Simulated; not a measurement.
The structure below was relaxed with PBEsol (plane waves to 420 eV, PAW, without spin-orbit coupling), at pressure 100 GPa.

Space group I-42d (No. 122); a = 6.3708 Å, b = 6.3708 Å, c = 4.9113 Å, α = 90.00°, β = 90.00°, γ = 90.00°

| atom | site | symmetry | x | y | z |
|---|---|---|---|---|---|
| Ag | 4a | -4.. | 0.0000 | 0.0000 | 0.0000 |
| Ga | 4b | -4.. | 0.0000 | 0.0000 | 0.5000 |
| Se | 8d | .2. | 0.2500 | 0.2434 | 0.3750 |

### Question
Write out a cell with all atoms.

### Answer
```cif
data_Ag4Ga4Se8
_chemical_formula_sum 'Ag4 Ga4 Se8'
_space_group_name_H-M_alt 'P 1'
_space_group_IT_number 1
_cell_length_a 6.37079
_cell_length_b 6.37079
_cell_length_c 4.91134
_cell_angle_alpha 90.000
_cell_angle_beta 90.000
_cell_angle_gamma 90.000
loop_
_space_group_symop_operation_xyz
  'x, y, z'
loop_
_atom_site_label
_atom_site_type_symbol
_atom_site_fract_x
_atom_site_fract_y
_atom_site_fract_z
_atom_site_occupancy
Ag1 Ag 0.00000 0.50000 0.25000 1
Ag2 Ag 0.00000 0.00000 0.00000 1
Ga1 Ga 0.00000 0.50000 0.75000 1
Ga2 Ga 0.00000 0.00000 0.50000 1
Se1 Se 0.25000 0.25664 0.87500 1
Se2 Se 0.75000 0.74336 0.87500 1
Se3 Se 0.24336 0.75000 0.62500 1
Se4 Se 0.75664 0.25000 0.62500 1
Ag3 Ag 0.50000 0.00000 0.75000 1
Ag4 Ag 0.50000 0.50000 0.50000 1
Ga3 Ga 0.50000 0.00000 0.25000 1
Ga4 Ga 0.50000 0.50000 0.00000 1
Se5 Se 0.75000 0.75664 0.37500 1
Se6 Se 0.25000 0.24336 0.37500 1
Se7 Se 0.74336 0.25000 0.12500 1
Se8 Se 0.25664 0.75000 0.12500 1
```
This is the conventional cell.

The mesh was chosen for an insulator and is coarse for the gapless case. From pressure 100 GPa on, the axis ratios lie over 15 % from the base's, so the cell there is far from its starting form. Load acts through the strain it causes; cell and atoms are relaxed under it. Stability against distortions was not tested. No other phases were tried under pressure. The final runs are not spin-polarised. Along this pressure series the structure jumps between pressure 15 GPa and pressure 30 GPa; cells beyond that are another form of it. The cell was made from GaAgSe2 in the chalcopyrite structure (space group I-42d, No. 122) by this change: pressure 100 GPa.

The program is an electronic-structure code.
